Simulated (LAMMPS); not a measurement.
Atomistic model of a symmetric tilt boundary about [001] in Ni (fcc), boundary plane (410) of one grain on (4-10) of the other.

Level of theory: classical force field (static), pair style eam/alloy, file NiAlH_jea.eam.alloy; code LAMMPS.

Starting crystal:

```
Ni
1.0
    3.52000     0.00000     0.00000
    0.00000     3.52000     0.00000
    0.00000     0.00000     3.52000
Ni
4
Cartesian
  0.00000   0.00000   0.00000
  0.00000   1.76000   1.76000
  1.76000   0.00000   1.76000
  1.76000   1.76000   0.00000
```

What does the simulation give for the largest excess energy of an atom, the disorientation (full cubic symmetry), the boundary energy (lowest found)?

largest excess energy of an atom: 0.36 eV; disorientation (full cubic symmetry): 28.07 °; boundary energy (lowest found): 1.16 J/m².
